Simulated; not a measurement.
Start from SnO₂ in the rutile structure (space group P4_2/mnm, No. 136; a = 4.759 Å, c = 3.200 Å).

Structures relaxed with r2SCAN (PAW, no spin-orbit coupling), earlier PAW set.

Base:

Simulated powder pattern, Cu Kα1, λ = 1.54056 Å (kinematic, ideal powder, no thermal factors, no anomalous dispersion; the 10 strongest lines at most, above 2 %, up to 2θ = 90°):

| 2θ (°) | I/Imax (%) | hkl |
|---|---|---|
| 26.47 | 100 | (110) |
| 33.72 | 81 | (101) |
| 37.78 | 23 | (200) |
| 51.53 | 66 | (211) |
| 54.50 | 16 | (220) |
| 61.58 | 15 | (310) |
| 64.43 | 15 | (112) |
| 65.64 | 19 | (301) |
| 78.30 | 12 | (321) |
| 89.29 | 11 | (312) |

It is then changed as follows: Pb replaces 75.0 % of the Sn, ordered in a cell of 12 atoms (starting symmetry Pmmm) and fully relaxed.

Starting cell:

```
CELL_PARAMETERS angstrom
      0.00000     0.00000    -3.32961
     -4.95105    -4.95105     0.00000
     -4.95105     4.95105     0.00000
ATOMIC_POSITIONS crystal
  Pb 0.00000 0.00000 0.00000
  Sn 0.00000 0.50000 0.50000
  Pb 0.50000 0.50000 0.00000
  Pb 0.50000 0.00000 0.50000
  O  0.00000 0.69410 0.00000
  O  0.00000 0.19410 0.50000
  O  0.50000 0.50000 0.69410
  O  0.50000 0.00000 0.19410
  O  0.50000 0.50000 0.30590
  O  0.50000 0.00000 0.80590
  O  0.00000 0.30590 0.00000
  O  0.00000 0.80590 0.50000
```

After the change:

Simulated powder pattern, Cu Kα1, λ = 1.54056 Å (kinematic, ideal powder, no thermal factors, no anomalous dispersion; the 10 strongest lines at most, above 2 %, up to 2θ = 90°):

```tsv
2θ (°)	I/Imax (%)	hkl
25.47	55	(002)
25.55	54	(020)
32.30	100	(111)
36.39	31	(022)
49.39	39	(113)
49.48	38	(131)
61.38	9.8	(202)
61.42	9.9	(220)
62.92	22	(133)
67.59	11	(222)
```

The indices refer to each structure's own conventional cell; one index is shown for lines that coincide. The space group is now Pmmm (No. 47).

These are small ordered cells, not random alloys; other orderings at the same x differ. Whether these cells are dynamically stable was not tested. All final runs are without spin polarisation.
